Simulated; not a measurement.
**WC, element substitutions**

Base system: WC (space group P-6m2, No. 187).

```yaml
crystal:
  lattice:
    - [2.91216, 0.00000, 0.00000]
    - [-1.45608, 2.52201, 0.00000]
    - [0.00000, 0.00000, 2.83623]
  atoms:
    - { symbol: W, position: [0.00000, 0.00000, 0.00000] }
    - { symbol: C, position: [0.66667, 0.33333, 0.50000] }
```

Each row replaces one element on all its sites; cell and atoms are relaxed.

Method: r2SCAN (PAW; 500 eV plane waves; without spin-orbit coupling).

| case | lattice parameter a | c/a ratio |
|---|---|---|
| base | 2.912 Å | 0.974 |
| C → B | 2.963 Å | 1.014 |
| C → Pb | 3.203 Å | 1.393 |
| C → Ru | 3.764 Å | 0.750 |

No phonon test of stability was made. As relaxed here, WB and PbW are hypothetical phases, not in the database extracts checked. For RuW in this form, whether it has been made was not checked. The final runs are not spin-polarised. An odd electron count without spin: WB. PbW and RuW changed shape or symmetry markedly on relaxing and may have left the parent's structure type. PbW has a high density of states at the Fermi level and may be magnetic at this level.
